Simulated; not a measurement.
## A self-consistent single point of TiCo (Pm-3m, 2 atoms in the cell) with the unnamed code

Computed with PBE (plane waves, PAW; the unnamed code).

Input:

Unnamed-code input:
```yaml
# TiCo
crystal:
  lattice:
    - [3.009103, 0.000000, 0.000000]
    - [0.000000, 3.009103, 0.000000]
    - [0.000000, 0.000000, 3.009103]
  atoms:
    - { symbol: Ti, position: [0.000000, 0.000000, 0.000000], spin: 1.0 }
    - { symbol: Co, position: [0.500000, 0.500000, 0.500000], spin: 3.0 }
basis:
  ecutwfc: 420.0
kpoints:
  mp_grid: { grid: [7, 7, 7] }
hamiltonian:
  xc: pbe
  pseudopotentials: { kind: paw }
magnetization:
  spin_polarized: true
scf:
  occupations: { method: cold, width: 0.1 }
output:
  forces: true
  eigenvalues: true
  stress: true
```

Output, abridged:

```
WARN dft: RAYON_NUM_THREADS=1 ignored (pool sized by the plan → 1); use --threads N
Pseudopotentials: kind: paw
Pseudopotential: Ti, paw, valence charge 12
Pseudopotential: Co, paw, valence charge 17
Crystal: 2 atoms, lattice volume = 27.247 Å³
Basis set: ecut = 420 eV, 515 PW (Γ), exchange–correlation on 48×48×48 points (8 copies of the dense FFT grid, shifted against one another)
Bands: 21, of which v1, the nominal top of the filled ones, is band 15 counted from 1 (14 counted from 0)
Symmetry: 48 space group operations
Space group: Pm-3m (ITA 221), of the structure as read, at distance tolerance 3.0e-5 Å
Magnetic group: BNS 221.92 (UNI 1594), of the structure as read, at distance tolerance 3.0e-5 Å
k-points: 20 of 343
Initial density: superposition of atomic densities (chi_scale 0.1, normalization cell)
Starting moments: Σ|m| = 4 μB on 2 of 2 sites
Initial wavefunctions: pseudopotential atomic-orbital guess
Eigensolver: davidson
Functional: x = pbe(κ = 0.804, μ = 0.2195149727645171), c = pbe(β = 0.06672455060314922)
SCF iter   1: F=—  HF=-7627.302741 eV  |F-HF|=—  |Δ(HF+E_count)|=         —  Δρ=1.95e-1 (↑1.95e-1 ↓1.25e-1)  dr2=1.81e0  dr2_m=6.13e0  M=0.965 μB ∫|m|=1.378 μB  β_m=0.30  ethr=3.10e-3  ⟨swp⟩=3.8  Hψ=3075  notcnv=0
Mixer restart at iter 1: flushing history
all-band conjugate gradients solve this SCF's bands
preconditioner: auto → none
SCF iter   2: F=—  HF=-7626.372154 eV  |F-HF|=—  |Δ(HF+E_count)|=   9.31e-1  Δρ=1.17e-1 (↑1.17e-1 ↓1.12e-1)  dr2=8.12e-1  dr2_m=3.13e0  M=0.965 μB ∫|m|=1.326 μB  β_m=0.62  ethr=3.10e-3  ⟨swp⟩=2.3  Hψ=1451  notcnv=0  defer=50
SCF iter   3: F=—  HF=-7628.224863 eV  |F-HF|=—  |Δ(HF+E_count)|=    1.85e0  Δρ=1.57e-1 (↑1.57e-1 ↓1.17e-1)  dr2=1.45e1  dr2_m=1.32e-1  M=0.831 μB ∫|m|=1.319 μB  β_m=0.42  ethr=2.80e-3  ⟨swp⟩=3.8  Hψ=2012  notcnv=0  defer=50  recentre
SCF iter   4: F=—  HF=-7626.574924 eV  |F-HF|=—  |Δ(HF+E_count)|=    1.65e0  Δρ=1.35e-2 (↑3.92e-3 ↓1.35e-2)  dr2=2.74e-2  dr2_m=1.29e-2  M=0.860 μB ∫|m|=1.213 μB  β_m=0.52  ethr=2.80e-3  ⟨swp⟩=3.0  Hψ=2066  notcnv=0  defer=50
SCF iter   5: F=—  HF=-7626.627207 eV  |F-HF|=—  |Δ(HF+E_count)|=   5.23e-2  Δρ=6.20e-3 (↑3.59e-3 ↓6.20e-3)  dr2=1.71e-2  dr2_m=9.56e-4  M=0.843 μB ∫|m|=1.191 μB  β_m=0.76  ethr=9.44e-5  ⟨swp⟩=2.1  Hψ=1740  notcnv=0  defer=48
SCF iter   6: F=—  HF=-7626.633472 eV  |F-HF|=—  |Δ(HF+E_count)|=   6.27e-3  Δρ=3.43e-3 (↑1.92e-3 ↓3.43e-3)  dr2=4.37e-3  dr2_m=2.92e-4  M=0.838 μB ∫|m|=1.172 μB  β_m=0.78  ethr=5.90e-5  ⟨swp⟩=1.8  Hψ=994  notcnv=0  defer=48
SCF iter   7: F=—  HF=-7626.633031 eV  |F-HF|=—  |Δ(HF+E_count)|=   4.42e-4  Δρ=1.20e-3 (↑1.20e-3 ↓1.02e-3)  dr2=7.19e-4  dr2_m=1.21e-5  M=0.837 μB ∫|m|=1.163 μB  β_m=0.72  ethr=1.51e-5  ⟨swp⟩=2.6  Hψ=1597  notcnv=0  defer=48
SCF iter   8: F=—  HF=-7626.633078 eV  |F-HF|=—  |Δ(HF+E_count)|=   4.72e-5  Δρ=5.49e-4 (↑5.49e-4 ↓3.43e-4)  dr2=1.21e-4  dr2_m=4.86e-6  M=0.837 μB ∫|m|=1.162 μB  β_m=0.86  ethr=2.48e-6  ⟨swp⟩=2.1  Hψ=1056  notcnv=0  defer=48
SCF iter   9: F=—  HF=-7626.629705 eV  |F-HF|=—  |Δ(HF+E_count)|=         —  Δρ=2.54e-4 (↑2.54e-4 ↓1.28e-4)  dr2=4.26e-5  dr2_m=3.12e-6  M=0.837 μB ∫|m|=1.161 μB  β_m=0.86  ethr=4.17e-7  ⟨swp⟩=2.1  Hψ=1064  notcnv=0  defer=48
Mixer restart at iter 9: flushing history
iteration 9: the input's own smearing fills from here on; a Gaussian of 0.1 eV has filled iterations ahead of it
SCF iter  10: F=—  HF=-7626.629995 eV  |F-HF|=—  |Δ(HF+E_count)|=   2.90e-4  S|Δr|=    0.00e0  Δρ=2.63e-3 (↑1.74e-3 ↓2.63e-3)  dr2=4.86e-3  dr2_m=5.11e-5  M=0.838 μB ∫|m|=1.152 μB  β_m=0.86  ethr=1.47e-7  ⟨swp⟩=2.2  Hψ=1428  notcnv=0  defer=48
SCF iter  11: F=—  HF=-7626.629714 eV  |F-HF|=—  |Δ(HF+E_count)|=   2.81e-4  S|Δr|=    0.00e0  Δρ=3.74e-4 (↑2.67e-4 ↓3.74e-4)  dr2=6.79e-5  dr2_m=1.25e-6  M=0.838 μB ∫|m|=1.160 μB  β_m=0.65  ethr=1.47e-7  ⟨swp⟩=2.0  Hψ=1378  notcnv=0  defer=48
SCF iter  12: F=—  HF=-7626.629705 eV  |F-HF|=—  |Δ(HF+E_count)|=   9.03e-6  S|Δr|=    0.00e0  Δρ=6.61e-5 (↑6.61e-5 ↓3.52e-5)  dr2=4.07e-7  dr2_m=5.87e-7  M=0.837 μB ∫|m|=1.159 μB  β_m=0.71  ethr=1.47e-7  ⟨swp⟩=2.1  Hψ=1064  notcnv=0  defer=48
SCF iter  13: F=—  HF=-7626.629706 eV  |F-HF|=—  |Δ(HF+E_count)|=   6.73e-7  S|Δr|=    0.00e0  Δρ=2.89e-5 (↑2.89e-5 ↓2.21e-5)  dr2=3.65e-7  dr2_m=6.05e-8  M=0.838 μB ∫|m|=1.159 μB  β_m=0.82  ethr=1.40e-9  ⟨swp⟩=2.0  Hψ=1251  notcnv=0  defer=48
SCF iter  14: F=—  HF=-7626.629706 eV  |F-HF|=—  |Δ(HF+E_count)|=   6.99e-8  S|Δr|=    0.00e0  Δρ=1.84e-5 (↑3.67e-6 ↓1.84e-5)  dr2=6.40e-8  dr2_m=2.94e-8  M=0.838 μB ∫|m|=1.158 μB  β_m=0.91  ethr=3.45e-10  ⟨swp⟩=7.5  Hψ=3268  notcnv=0
SCF iter  15: F=-7626.629706 eV  HF=-7626.629706 eV  |F-HF|=8.08e-8  |Δ(HF+E_count)|=   2.62e-8  S|Δr|=    0.00e0  Δρ=1.24e-5 (↑1.07e-5 ↓1.24e-5)  dr2=7.98e-8  dr2_m=4.38e-10  M=0.838 μB ∫|m|=1.158 μB  ethr=2.21e-10  ⟨swp⟩=3.7  Hψ=2233  notcnv=0
SCF 1 converged in 15 iterations: F = -7626.629706 eV  dr2 = 7.98e-8
Stability not checked (fill_not_monotonic)
SCF converged after 15 iterations
Magnetization: 0.8382 μB (14.9191 up, 14.0809 down)
Absolute magnetization: 1.1587 μB (∫|ρ↑−ρ↓|, with the PAW one-centre terms)
Spin contamination: 0.0862 ħ² per cell (⟨S²⟩ above its minimum at these occupations)
Per-site moments (μB) at R_I (Å): [(-0.06855080967947662, 1.074958351749136), (0.9944567297332281, 1.074958351749136)]
Free energy (F): -7626.629706 eV
Harris-Foulkes:  -7626.629706 eV  (|F-HF|=8.08e-8)
Internal energy: -7626.631265 eV  (E = F + TS)
E sigma→0 (E₀):  -7626.630225 eV
Entropy (-TS):   0.001560 eV (0.780 meV/atom)
Fermi energy:    16.171463 eV
--- Per-component energies (eV) ---
  E_band       = -417.492153
  E_kinetic    = 727.770672
  E_local      = -3926.968555  (includes V_loc(G=0)·N_el)
  E_nonlocal   = 459.828362
  E_hartree    = 1654.875274
  E_xc         = -257.217989
  E_vxc        = -328.100138  (∫ρ·V_xc dr)
  E_paw        = -2562.530861  (= ΣΔE_a)
  E_vpaw       = -659.757621  (= ΣTr[D̂ρ^β])
  E_aug_tail   = 0.000184  (compensation charges beyond the density's cutoff)
  E_ewald      = -3722.388352
  E_smearing   = 0.001560  (= −TS)
  E_closure    = 0.000000  (closes the sum)
  Σ components = -7626.629706   (vs F -7626.629706, Δ=0.00e0)
--- Forces (eV/Å), atoms counted from 1 ---
  atom   1  Ti     0.00000000     0.00000000    -0.00000000
  atom   2  Co     0.00000000    -0.00000000     0.00000000
  max |Σ_I F_I| component: 5.05e-29 eV/Å
--- Stress (GPa, compression-positive) ---
       -4.077579       0.000000       0.000000
        0.000000      -4.077579       0.000000
        0.000000       0.000000      -4.077579
  P = ⅓ Tr σ = -4.0776 GPa (-40.776 kbar)
  The stress holds the Pulay correction. Without it, at fixed plane waves, as pw.x and ABINIT print it: P = -4.1572 GPa
--- Band table (eV; the first three rows and the last of 40) ---
  k-point 0 ↑: bands = ["-79.5321", "-42.7930", "-42.7930", "-42.7930", "-40.9190", "-17.0326", "-17.0326", "-17.0326", "8.5882", "12.1105", "12.1105", "14.3510", "14.3510", "14.3510", "16.6785", "16.6785", "18.8145", "18.8145", "18.8145", [...]
  k-point 1 ↑: bands = ["-79.5319", "-42.7985", "-42.7927", "-42.7927", "-40.9118", "-17.0856", "-17.0288", "-17.0288", "8.9798", "12.2602", "12.2708", "14.3228", "14.3228", "14.4103", "16.5170", "16.7300", "18.3413", "18.3413", "18.7413", [...]
  k-point 2 ↑: bands = ["-79.5313", "-42.8108", "-42.7919", "-42.7919", "-40.8956", "-17.2032", "-17.0203", "-17.0203", "10.0675", "12.5997", "12.6529", "14.2699", "14.2699", "14.5516", "16.0933", "16.5853", "17.5000", "17.5000", "18.5689", [...]
  k-point 19 ↓: bands = ["-78.3538", "-41.6615", "-41.6613", "-41.6613", "-40.8941", "-17.2879", "-17.2876", "-17.2876", "13.6829", "13.9008", "13.9008", "14.1091", "14.2343", "14.2343", "16.3799", "16.3799", "18.9912", "18.9912", "22.4126", [...]
```

The run converged in 15 iterations.

The starting cell comes from a database of computed structures (which also holds hypothetical and non-ambient phases and stackings), without a prior relaxation at this level. Its lattice was rescaled by a random factor within 2.5 % of one. With one Co atom in the cell, the Co moments can only be parallel to one another; the small moment on Ti came out opposite to them. This run alone doesn't show whether the magnetic state lies below the non-magnetic one. With a pressure of about -4 GPa the cell is away from its equilibrium volume at this level. The unnamed code's pressure includes its estimate of the finite-basis (Pulay) stress.
